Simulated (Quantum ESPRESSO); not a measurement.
Output of a Quantum ESPRESSO run (abridged):

```
     Message from routine setup:
     using ibrav=0 with symmetry is DISCOURAGED, use correct ibrav instead
     G-vector sticks info
     --------------------
     sticks:   dense  smooth     PW     G-vecs:    dense   smooth      PW
     Sum        3831    3073    831               151883   108645   15589

     bravais-lattice index     =            0
     lattice parameter (alat)  =      17.0201  a.u.
     unit-cell volume          =    3178.6070 (a.u.)^3
     number of atoms/cell      =           34
     number of atomic types    =            3
     number of electrons       =       192.00
     number of Kohn-Sham states=          100
     kinetic-energy cutoff     =      40.0000  Ry
     charge density cutoff     =     200.0000  Ry
     scf convergence threshold =      1.0E-08
     mixing beta               =       0.4000
     number of iterations used =            8  plain     mixing
     Exchange-correlation= SLA  PW   PSX  PSC
                           (   1   4  10   8   0   0   0)

     crystal axes: (cart. coord. in units of alat)
               a(1) = (   0.470910   0.271880   0.839241 )
               a(2) = (  -0.470910   0.271880   0.839241 )
               a(3) = (   0.000000  -0.543760   0.839241 )

     reciprocal axes: (cart. coord. in units 2 pi/alat)
               b(1) = (  1.061774  0.613015  0.397184 )
               b(2) = ( -1.061774  0.613015  0.397184 )
               b(3) = (  0.000000 -1.226031  0.397184 )

     ./al_pbesol_v1.uspp.F.UPF
     Pseudo is Ultrasoft + core correction, Zval =  3.0
     Using radial grid of  893 points,  3 beta functions with:
     Q(r) pseudized with  8 coefficients,  rinner =    0.900   0.900   0.900
                                                       0.900   0.900

     ./se_pbesol_v1.uspp.F.UPF
     Pseudo is Ultrasoft + core correction, Zval =  6.0
     Using radial grid of  877 points,  6 beta functions with:
   [... lines left out ...]
   [... 23 lines left out ...]
        30        O      tau(  30) = (   0.1586213   0.0760557   0.7638433  )
        31        O      tau(  31) = (   0.1451769  -0.0993422   1.7538788  )
        32        O      tau(  32) = (  -0.1451769   0.0993422   0.7638433  )
        33        O      tau(  33) = (   0.0134445   0.1753980   1.7538788  )
        34        O      tau(  34) = (  -0.0134445  -0.1753980   0.7638433  )

     number of k points=     6
                       cart. coord. in units 2pi/alat
        k(    1) = (   0.0000000   0.0000000   0.0000000), wk =   0.0740741
        k(    2) = (   0.0000000  -0.4086770   0.1323948), wk =   0.4444444
        k(    3) = (  -0.3539247  -0.2043385   0.2647896), wk =   0.4444444
        k(    4) = (  -0.3539247   0.6130155  -0.0000000), wk =   0.4444444
        k(    5) = (   0.0000000   0.0000000   0.3971844), wk =   0.1481481
        k(    6) = (   0.0000000   0.8173540   0.1323948), wk =   0.4444444

     Dense  grid:   151883 G-vectors     FFT dimensions: (  80,  80,  80)

     Smooth grid:   108645 G-vectors     FFT dimensions: (  72,  72,  72)

     Initial potential from superposition of free atoms

     starting charge     191.9902, renormalised to     192.0000
     Self-consistent Calculation

     iteration #  1     ecut=    40.00 Ry     beta= 0.40
     Davidson diagonalization with overlap
     ethr =  1.00E-02,  avg # of iterations =  2.0

     total energy              =   -1057.18077489 Ry
     estimated scf accuracy    <       9.92987936 Ry

     iteration #  2     ecut=    40.00 Ry     beta= 0.40
     Davidson diagonalization with overlap
     ethr =  5.17E-03,  avg # of iterations =  2.0

     total energy              =   -1059.73439876 Ry
     estimated scf accuracy    <       0.44372071 Ry

     iteration #  3     ecut=    40.00 Ry     beta= 0.40
     Davidson diagonalization with overlap
     ethr =  2.31E-04,  avg # of iterations =  2.0

     total energy              =   -1059.72537644 Ry
     estimated scf accuracy    <       0.11845108 Ry

   [... 7 blocks of this kind left out ...]

     iteration # 11     ecut=    40.00 Ry     beta= 0.40
     Davidson diagonalization with overlap
     ethr =  3.67E-10,  avg # of iterations =  2.3

     total energy              =   -1059.75086501 Ry
     estimated scf accuracy    <       0.00000031 Ry

     iteration # 12     ecut=    40.00 Ry     beta= 0.40
     Davidson diagonalization with overlap
     ethr =  1.61E-10,  avg # of iterations =  2.0
     End of self-consistent calculation

          k = 0.0000 0.0000 0.0000 ( 13559 PWs)   bands (ev):

   -19.0262 -18.7526 -18.7114 -18.7114 -18.6716 -18.6716 -15.9947 -15.9940
   -15.9931 -15.5442 -15.4884 -15.4884 -15.4837 -15.4837 -15.4592 -15.4052
   -15.4052 -15.3786 -15.3786 -15.3409 -15.1776 -15.1776 -15.1341 -15.1341
    -9.1553  -7.9312  -7.7233  -7.7233  -7.6423  -7.6423  -5.7078  -5.1104
    -4.9216  -4.1048  -4.1048  -4.0322  -3.9132  -3.9132  -3.8990  -3.6996
    -3.6996  -3.6655  -3.3807  -3.3807  -3.2416  -3.2416  -3.1125  -3.1125
    -1.3410  -1.2500  -1.1200  -1.1200  -0.9900  -0.6420  -0.6420  -0.5006
    -0.5006  -0.4453  -0.1456   0.0655   0.0655   0.0734   0.0734   0.1221
     0.4065   0.4549   0.5402   0.5402   0.5837   0.6332   0.6332   0.6837
     0.6837   0.8958   0.9399   0.9786   0.9786   1.0147   1.0147   1.1078
     1.1759   1.1789   1.1789   1.2438   1.2438   1.4082   1.4082   1.4266
     1.5422   1.5422   1.6521   1.7103   1.8736   1.8736   1.9933   1.9933
     4.9085   6.1566   6.3855   6.3858

          k = 0.0000-0.4087 0.1324 ( 13576 PWs)   bands (ev):

   -18.9536 -18.8034 -18.7214 -18.7116 -18.6963 -18.6807 -15.9767 -15.9539
   -15.8755 -15.5793 -15.5307 -15.5263 -15.4921 -15.4805 -15.4728 -15.4665
   -15.3691 -15.3552 -15.3087 -15.2772 -15.2252 -15.2154 -15.1877 -15.1650
    -8.8206  -8.1185  -7.9022  -7.7978  -7.7409  -7.6434  -5.4241  -4.9786
    -4.8379  -4.3604  -4.2298  -4.1111  -4.0820  -3.9059  -3.8263  -3.7435
    -3.6019  -3.5888  -3.3859  -3.3440  -3.2597  -3.1593  -3.0898  -3.0475
    -1.2750  -1.2259  -1.0826  -0.9410  -0.9261  -0.6839  -0.5396  -0.5058
    -0.4792  -0.3644  -0.2488  -0.0653   0.0197   0.0209   0.1703   0.2243
     0.2773   0.2862   0.3896   0.4518   0.4677   0.5579   0.6675   0.6962
     0.7658   0.7991   0.8621   0.9246   0.9317   1.0100   1.0385   1.0816
     1.1553   1.1813   1.2507   1.3184   1.3432   1.3962   1.4547   1.5093
     1.5393   1.5645   1.6537   1.7022   1.8182   1.8960   1.9417   1.9908
     5.3579   6.0505   6.2184   6.2915

   [... 4 blocks of this kind left out ...]

   [... lines left out ...]
     highest occupied, lowest unoccupied level (ev):     1.9933    4.9085
!    total energy              =   -1059.75086509 Ry
   [... lines left out ...]

     convergence has been achieved in  12 iterations

     Forces acting on atoms (cartesian axes, Ry/au):

     atom    1 type  1   force =     0.00000000    0.00000000   -0.00904775
     atom    2 type  1   force =     0.00000000    0.00000000    0.00904775
     atom    3 type  1   force =    -0.00000000    0.00000000    0.00871333
     atom    4 type  1   force =     0.00000000    0.00000000   -0.00871333
     atom    5 type  2   force =    -0.00502421   -0.00773594    0.00368870
     atom    6 type  2   force =     0.00502421    0.00773594   -0.00368870
   [... 23 lines left out ...]
     atom   30 type  3   force =     0.01271272   -0.01359264   -0.01444058
     atom   31 type  3   force =    -0.00541521   -0.01780586    0.01444058
     atom   32 type  3   force =     0.00541521    0.01780586   -0.01444058
     atom   33 type  3   force =     0.01812793    0.00421322    0.01444058
     atom   34 type  3   force =    -0.01812793   -0.00421322   -0.01444058

     Total force =     0.117560     Total SCF correction =     0.000070

          total   stress  (Ry/bohr**3)                   (kbar)     P=      -64.17
  -0.00043379  -0.00000000   0.00000000          -63.81       -0.00        0.00
   0.00000000  -0.00043379   0.00000000            0.00      -63.81        0.00
   0.00000000   0.00000000  -0.00044107            0.00        0.00      -64.88

   JOB DONE.
```

Task: Reconstruct the input of this run.

Result: Other spellings and defaults could give the same log, and not every line can be read from it. The input that was run (DFT, PBEsol, plane waves, GBRV 1.5 ultrasoft (PBESOL) pseudopotentials):

```fortran
&control
 calculation = 'scf',
 prefix = 'scf',
 outdir = './tmp',
 pseudo_dir = './',
 tprnfor = .true.,
 tstress = .true.,
/
&system
 ibrav = 0,
 nat = 34,
 ntyp = 3,
 ecutwfc = 40,
 ecutrho = 200,
 occupations = 'fixed',
 nbnd = 100,
/
&electrons
 conv_thr = 1.0d-8,
 mixing_beta = 0.4,
/
ATOMIC_SPECIES
Al    26.9815  al_pbesol_v1.uspp.F.UPF
Se    78.9710  se_pbesol_v1.uspp.F.UPF
O     15.9990  o_pbesol_v1.2.uspp.F.UPF
CELL_PARAMETERS angstrom
   4.24131311     2.44872327     7.55873200
  -4.24131311     2.44872327     7.55873200
   0.00000000    -4.89744654     7.55873200
ATOMIC_POSITIONS crystal
Al    0.35184000    0.35184000    0.35184000
Al    0.64816000    0.64816000    0.64816000
Al    0.14168700    0.14168700    0.14168700
Al    0.85831300    0.85831300    0.85831300
Se    0.03333000    0.75146000    0.46195000
Se    0.96667000    0.24854000    0.53805000
Se    0.46195000    0.03333000    0.75146000
Se    0.53805000    0.96667000    0.24854000
Se    0.75146000    0.46195000    0.03333000
Se    0.24854000    0.53805000    0.96667000
O     0.18572000    0.52447000    0.49059000
O     0.81428000    0.47553000    0.50941000
O     0.49059000    0.18572000    0.52447000
O     0.50941000    0.81428000    0.47553000
O     0.52447000    0.49059000    0.18572000
O     0.47553000    0.50941000    0.81428000
O     0.12272000    0.89702000    0.24443000
O     0.87728000    0.10298000    0.75557000
O     0.24443000    0.12272000    0.89702000
O     0.75557000    0.87728000    0.10298000
O     0.89702000    0.24443000    0.12272000
O     0.10298000    0.75557000    0.87728000
O     0.01119000    0.79944000    0.62928000
O     0.98881000    0.20056000    0.37072000
O     0.62928000    0.01119000    0.79944000
O     0.37072000    0.98881000    0.20056000
O     0.79944000    0.62928000    0.01119000
O     0.20056000    0.37072000    0.98881000
O     0.48157000    0.81841000    0.78986000
O     0.51843000    0.18159000    0.21014000
O     0.78986000    0.48157000    0.81841000
O     0.21014000    0.51843000    0.18159000
O     0.81841000    0.78986000    0.48157000
O     0.18159000    0.21014000    0.51843000
K_POINTS automatic
3 3 3  0 0 0
```

The starting cell comes from a database of computed structures (which also holds hypothetical and non-ambient phases and stackings), without a prior relaxation at this level. Its lattice was rescaled by a random factor within 2.5 % of one. With a pressure of about -6 GPa the cell is away from its equilibrium volume at this level.
